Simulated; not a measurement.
## A computed series for B: response to strain and stress

The parent structure is B in a hypothetical α-Ga-type cell relaxed at zero pressure, not boron's stable ambient phase of linked icosahedra (space group Cmce, No. 64; a = 2.9379 Å, b = 5.3244 Å, c = 3.2639 Å). Axes: x, y, z lie along a, b, c of the conventional cell.

Atoms relax in every strained cell; under biaxial strain the out-of-plane vector relaxes, under stress the whole cell.

All numbers come from PBE, spin-orbit coupling left out.

Candidates:
(a) uniaxial strain ε_xx = +1.34 %
(b) tensor shear ε_xz = +0.62 %
(c) strain tensor (xx, yy, zz, yz, xz, xy) = (+1.41, +1.71, +0.23, +1.15, −2.08, +0.21) %
(d) isotropic strain +3.60 %
(e) biaxial strain +1.82 %, plane normal [001]

Before the change:

* **Pressure**: 0.0 GPa

Problem. Order them by pressure, lowest first.

Solution. (d) isotropic strain +3.60 % (-23.1 GPa), (e) biaxial strain +1.82 %, plane normal [001] (-8.3 GPa), (c) strain tensor (xx, yy, zz, yz, xz, xy) = (+1.41, +1.71, +0.23, +1.15, −2.08, +0.21) % (-7.7 GPa), (a) uniaxial strain ε_xx = +1.34 % (-3.4 GPa), (b) tensor shear ε_xz = +0.62 % (0.0 GPa)

For a metal this mesh is rough: anisotropic stresses are uncertain by several tenths of a GPa, and small strain energies follow. The order of (e) and (c), which lie close together, is therefore not firm. No symmetry-breaking start was tried, so stability is untested.
